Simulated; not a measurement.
System: cubic perovskite RbCaF3 (cubic form, which distorts at low temperature). Method: r²SCAN+rVV10 (plane waves, PAW).

Run with plane-wave cutoff 560 eV, 8×8×8 k mesh, Fermi–Dirac smearing 0.01 eV, scalar-relativistic PAW data made under PBE.

Response to compression and expansion:

```json
[
 {"V (Å³/atom)": "16.297", "P (GPa)": "4.13", "direct gap at Γ (eV)": "7.867", "smallest gap on the k mesh (eV)": "7.797"},
 {"V (Å³/atom)": "16.644", "P (GPa)": "2.59", "direct gap at Γ (eV)": "7.757", "smallest gap on the k mesh (eV)": "7.669"},
 {"V (Å³/atom)": "16.990", "P (GPa)": "1.22", "direct gap at Γ (eV)": "7.650", "smallest gap on the k mesh (eV)": "7.547"},
 {"V (Å³/atom)": "17.337", "P (GPa)": "0.00", "direct gap at Γ (eV)": "7.546", "smallest gap on the k mesh (eV)": "7.430"},
 {"V (Å³/atom)": "17.684", "P (GPa)": "-1.09", "direct gap at Γ (eV)": "7.445", "smallest gap on the k mesh (eV)": "7.318"},
 {"V (Å³/atom)": "18.031", "P (GPa)": "-2.07", "direct gap at Γ (eV)": "7.348", "smallest gap on the k mesh (eV)": "7.212"},
 {"V (Å³/atom)": "18.377", "P (GPa)": "-2.94", "direct gap at Γ (eV)": "7.254", "smallest gap on the k mesh (eV)": "7.109"}
]
```

The fundamental gap (7.43 eV at the equilibrium volume, with added k points) lies elsewhere than Γ–Γ.

Note: the relaxation could not lower the start's symmetry, so the cell can be a saddle point above a distorted one.

Spin–orbit coupling is not included.
